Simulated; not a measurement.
The gap is the functional's own. No spin-orbit coupling. Mid-gap values are interpolated on the energy grid.

A. SrS (Fm-3m, rock salt, 2 atoms a cell, 27.7 Å³ an atom), along the normal of (001)
B. BeO (P6_3mc, wurtzite, 4 atoms a cell, 6.9 Å³ an atom), along the normal of (100)
C. BaSnO₃ (Pm-3m, cubic perovskite, 5 atoms a cell, 14.2 Å³ an atom), along the normal of (111)
D. LiI (Fm-3m, rock salt, 2 atoms a cell, 26.6 Å³ an atom), along the normal of (110)

Question: Put the candidates in order of mid-gap decay constant of the slowest evanescent state, highest first, for r2SCAN.

Answer: B (0.50 1/Å), D (0.29 1/Å), A (0.23 1/Å), C (0.15 1/Å)
